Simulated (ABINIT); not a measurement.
A self-consistent single point of a (001) slab of Zr (cut from a parent of space group no. 194; 2 atoms in the cell) with ABINIT.

Computed with LDA (Teter Pade), norm-conserving pseudopotentials (PseudoDojo nc-sr-04 LDA standard) (plane waves; ABINIT 10.0.3).

```xyz
2
Lattice="3.2392 0.0000 0.0000 -1.6196 2.8053 0.0000 0.0000 0.0000 12.5861" Properties=species:S:1:pos:R:3 pbc="T T T"
Zr     0.0037     1.8441     4.9667
Zr     1.6159     0.9612     7.6194
```

Reference input (self-consistent single point, DFT, PBE, plane waves, norm-conserving pseudopotentials (PseudoDojo nc-sr-05 PBE standard)): pseudos = [Zr.upf]; ecut = 33 Ha; ixc = 11; occopt = 7; tsmear = 0.272 eV; ngkpt = 6 6 1; nshiftk = 1; shiftk = 0 0 0; potentials = PseudoDojo nc-sr-05 PBE standard; nband = 17; kptopt = 1; nstep = 80. This run's input differs from it in these lines:

```diff
@@ -1,2 +1,2 @@
-# Zr, PseudoDojo nc-sr-05 PBE standard
+# Zr, PseudoDojo nc-sr-04 LDA standard
 pp_dirpath "./"
@@ -15,4 +15,4 @@
          0.6701590000    0.3426280000    0.6053800000
-ecut 33 Ha
-ixc 11
+ecut 35 Ha
+ixc 1
 occopt 7
```

Its files differ too (potentials: PseudoDojo nc-sr-05 PBE standard → PseudoDojo nc-sr-04 LDA standard).

Output, abridged:

```
--- !BeginCycle
solver: {iscf: 7, nstep: 80, nline: 4, wfoptalg: 0, }
tolerances: {tolvrs: 1.00E-08, }
...

     iter   Etot(hartree)      deltaE(h)  residm     vres2
 ETOT  1  -101.02912616279    -1.010E+02 1.093E-01 9.025E+03
 ETOT  2  -101.24160004724    -2.125E-01 6.458E-03 9.544E+02
 ETOT  3  -101.27553356417    -3.393E-02 1.880E-03 3.689E+02
 ETOT  4  -101.28033491510    -4.801E-03 1.338E-03 1.657E+01
 ETOT  5  -101.28042966390    -9.475E-05 8.038E-04 5.489E+00
   [... 4 lines left out ...]
 ETOT 10  -101.28045447804    -1.001E-07 1.459E-04 1.532E-04
 ETOT 11  -101.28045448050    -2.462E-09 1.439E-04 2.963E-06
 ETOT 12  -101.28045448061    -1.100E-10 7.388E-05 1.326E-07
 ETOT 13  -101.28045448062    -4.576E-12 6.864E-05 3.973E-09
 At SCF step   13       vres2   =  3.97E-09 < tolvrs=  1.00E-08 =>converged.

 Cartesian components of stress tensor (hartree/bohr^3)
  sigma(1 1)=  2.34461012E-04  sigma(3 2)=  1.79410836E-06
  sigma(2 2)=  2.35758975E-04  sigma(3 1)= -3.81544932E-07
  sigma(3 3)=  1.50194180E-04  sigma(2 1)=  1.62006874E-07

 ----iterations are completed or convergence reached----

 reduced coordinates (array xred) for    2 atoms
       0.329841000000      0.657372000000      0.394620000000
       0.670159000000      0.342628000000      0.605380000000
 cartesian forces (eV/Angstrom) at end:
    1     -0.00301086044698     0.01416249880143     1.19525336970757
    2      0.00301086044698    -0.01416249880143    -1.19525336970757
 frms,max,avg= 6.9013049E-01 1.1952534E+00   0.000E+00  0.000E+00  0.000E+00 e/A
   [... lines left out ...]
 Fermi (or HOMO) energy (hartree) =   0.07321   Average Vxc (hartree)=  -0.23208
 Fermi (or HOMO) energy (eV) =   1.99220   Average Vxc (eV)=  -6.31522
   [... lines left out ...]
total_energy        : -1.01280454480619E+02
total_energy_eV     : -2.75598132438738E+03
band_energy         : -1.77304503047135E+01
...

-Cartesian components of stress tensor (GPa)         [Pressure= -6.0844E+00 GPa]
- sigma(1 1)=  6.89807997E+00  sigma(3 2)=  5.27844814E-02
- sigma(2 2)=  6.93626735E+00  sigma(3 1)= -1.12254376E-02
- sigma(3 3)=  4.41886459E+00  sigma(2 1)=  4.76640599E-03

 Calculation completed.
```

The run converged in 13 iterations. Against the reference run the largest force goes from 0.858 to 1.195 eV/Å.

The starting cell comes from a database of computed structures (which also holds hypothetical and non-ambient phases and stackings), without a prior relaxation at this level. The slab is cut from that crystal, and its faces are unrelaxed. Its atoms were displaced at random. Forces in this geometry exceed 1 eV/Å.

Cost on one core of a shared machine: roughly 60 s.
